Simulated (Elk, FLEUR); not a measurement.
## Pm2Mg (I4/mmm, 3 atoms in the cell) computed with different codes at matched settings

Self-consistent single point.

```
Pm2Mg
1.0
   -1.91571     1.91571     6.35163
    1.91571    -1.91571     6.35163
    1.91571     1.91571    -6.35163
Pm Mg
2 1
Cartesian
  0.00000   0.00000  10.73159
  0.00000   0.00000   1.97167
  0.00000   0.00000   6.35163
```
Moments meant for the start (each program seeds them in its own way; μB, in the order of the atoms Pm Pm Mg): 4.0 4.0 0.0.

All programs got the same cell, k-point mesh and kind of occupations, and the same starting moments (in Elk's words: spinpol = true; swidth = 0.00499791 Ha); potentials, basis and cutoffs are each program's usual ones.

```tsv
code	model	size of the net moment (μB/atom)	cutoff
Elk	PBEsol, all-electron FP-LAPW, Elk's shipped species files, APW+lo basis with extra local orbitals	3.79	rgkmax 7.5
FLEUR	PBEsol, all-electron FLAPW (FLEUR), scalar-relativistic valence	3.72	Kmax 3.8 1/bohr
```

The spread over the programs that give each value: size of the net moment within 0.07 μB/atom.

The starting cell comes from a database of computed structures (which also holds hypothetical and non-ambient phases and stackings), without a prior relaxation at this level. On Elk's run: Spin-orbit coupling is off. The magnetic order is the one reached from the typed start; others were not searched systematically. With U or open f shells several self-consistent states can exist. The f electrons are in the valence without U or exact exchange, which can misplace them near the Fermi level. Spin-orbit terms, which matter for f shells, are left out. Values depend on the basis (sphere radii, cutoffs, local orbitals), which need not be converged.

Q: Why do the programs differ, and what cannot be compared?

A: Differences of this kind can come from the potentials, where these differ, and from what each basis and cutoff leave unconverged. The zero of total energies and Fermi levels follows the potentials and each program's conventions, so they are not compared here. Elk and FLEUR treat all electrons, but the usual bases taken here (sphere radii, linearisation, local orbitals, empty states) were not tested for convergence, so the values are no reference for the others. Site moments depend on each program's spheres or projections; the total moment of the cell does not.

Left out of this page: unnamed code (with a known weakness of the program); Quantum ESPRESSO (stopped by limits of time or memory).
